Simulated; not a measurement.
Checking a run of the unnamed code on CsCl (Pm-3m, 2 atoms in the cell). The aim is a self-consistent single point with DFT, PBE, plane waves, PAW files.

Cell that was meant: a = 4.1827 Å, b = 4.1827 Å, c = 4.1827 Å, α = 90.00°, β = 90.00°, γ = 90.00°.

Part of the input:

Unnamed-code input:
```yaml
  pseudopotentials: { paw: { folder: ./paw }, kind: paw }
scf:
  occupations: { method: fixed }
  convergence: { dr2_threshold: 1.0e+00 eV }
output:
  forces: true
  eigenvalues: true
```

Log, with long lists cut:

```
   [... lines left out ...]
Symmetry: 48 space group operations
Space group: Pm-3m (ITA 221), of the structure as read, at distance tolerance 4.2e-5 Å
k-points: 20 of 216
Initial density: superposition of atomic densities (chi_scale 0.1, normalization cell, long waves kept (reshape's long-wave potential 0.00 eV rms))
Initial wavefunctions: pseudopotential atomic-orbital guess
Eigensolver: davidson
Functional: x = pbe(κ = 0.804, μ = 0.2195149727645171), c = pbe(β = 0.06672455060314922)
SCF iter   1: F=—  HF=-6754.869188 eV  |F-HF|=—  |Δ(HF+E_count)|=         —  Δρ=3.63e-2  dr2=1.72e0  ethr=3.10e-3  ⟨swp⟩=5.3  Hψ=1418  notcnv=0  defer=31
all-band conjugate gradients solve this SCF's bands
preconditioner: auto → none
SCF iter   2: F=-6754.215196 eV  HF=-6754.308291 eV  |F-HF|=9.31e-2  |Δ(HF+E_count)|=   5.61e-1  Δρ=1.19e-2  dr2=1.51e-1  ethr=3.10e-3  ⟨swp⟩=8.8  Hψ=2724  notcnv=0
WARN: F and its Harris–Foulkes estimate disagree by 9.31e-2 eV at the final density (on a DFT+U run the figure also counts the on-site term, by absolute value) …
solved again in the potential of the output density, both published band edges move by more than their bars of 0.0100 and 0.0100 eV — the edges read 2.256 and …
SCF 1 converged in 2 iterations: F = -6754.215196 eV  dr2 = 1.51e-1
Stability not checked: this state was not tested for a lower state beside it, because too few of the mixer's solves of this state at the end of the SCF gave a …
Free energy (F): -6754.215196 eV
Internal energy: -6754.215196 eV  (E = F + TS)
E sigma→0 (E₀):  -6754.215196 eV
Fermi energy:    2.256379 eV
--- Forces (eV/Å), atoms counted from 1 ---
  atom   1  Cs     0.00000000     0.00000000     0.00000000
  atom   2  Cl    -0.00000000    -0.00000000     0.00000000
--- Stress (GPa, compression-positive) ---
        0.156898       0.000000       0.000000
        0.000000       0.156898       0.000000
        0.000000       0.000000       0.156898
  P = ⅓ Tr σ = 0.1569 GPa (1.569 kbar)
  The stress holds the Pulay correction. Without it, at fixed plane waves, as pw.x and ABINIT print it: P = 0.1553 GPa
```

Task: Is this run sound? If not, what is wrong?

Result: The run is not sound. The fault is a convergence threshold that is too loose. A loop that stops early leaves an energy error of second order in the density error, but errors of first order in forces and stress. To fix it, tighten the threshold. The run converged in 2 iterations without an error; against the sound input the free energy rises by 30.2 meV/atom, the pressure moves little (0.25 to 0.16 GPa), but only because the printed stress includes the code's estimate of the error left by incomplete SCF convergence (here -7.75 GPa), and the gap on the mesh goes from 5.079 to 5.274 eV.

The sound input it was made from differs as follows (other fixes are possible):
```diff
-  convergence: { dr2_threshold: 1.0e+00 eV }
```

With that input, the run converged in 7 iterations: free energy E − TS (on the zero of these files) -6754.2757 eV; top of the valence band (on the code's own zero) 2.67 eV; gap on the k-point mesh 5.08 eV; pressure 0.25 GPa (DFT, PBE, plane waves, PAW files).

On the sound input: the starting cell comes from a database of computed structures (which also holds hypothetical and non-ambient phases and stackings), without a prior relaxation at this level. Its lattice was rescaled by a random factor within 2.5 % of one. The unnamed code's pressure includes its estimate of the finite-basis (Pulay) stress.
